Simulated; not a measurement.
Defect migration in zinc-blende ZnTe: Te vacancy, charge state +2. Method: PBE, PAW (plane waves to 420 eV).

Cell of 64 host sites held at the relaxed PBE lattice; one k-point at (0.250, 0.250, 0.250); Fermi-Dirac width 0.01 eV, spin-restricted; finite-size errors left in. Energies are static. Spin-orbit coupling is left out. The charge state is imposed; whether it is stable for some Fermi level was not computed. Forms of the defect that were not tried may lie lower.

Barriers: single points on a 2×2×2 k-point mesh shifted by half a step at the bands' geometries.

The only route run: one Te atom jumps into the vacancy from a nearby Te site (strongly reconstructed ends); the atom moves 4.47 Å along (0.00, -0.51, -0.51) of the unit cell; the moving atom starts with neighbours Zn at 2.59, 2 Zn at 2.68, Zn at 2.69 Å and ends with Zn at 2.59, 2 Zn at 2.68, Zn at 2.70 Å. Its barrier is 1.53 eV. The saddle point's order was not checked. The defect has 12 equivalent sites to jump to, 4.37 Å away. Attempt frequency: take 10 THz as a typical guess.

**Question.** Estimate the defect's diffusion coefficient at 800 K, how far it wanders in 10 years, and how much an error of 0.1 eV in the barrier would matter.

**Answer.** kT = 0.0689 eV, so each jump happens at Γ = ν exp(−E/kT) = 1.0e13 × exp(−22.19) ≈ 2.3e+03 s⁻¹. For uncorrelated jumps in a cubic host D = z λ² Γ / 6 = 12 × (4.37e-8 cm)² × 2.3e+03 / 6 ≈ 8.8e-12 cm²/s. The root-mean-square distance is √(6Dt) ≈ 0.1 cm. An error of 0.1 eV changes D by a factor exp(0.1/kT) ≈ 4.3, and the distance by its square root. This is the isolated defect's own diffusivity; trapping, its concentration and zero-point motion are left out.
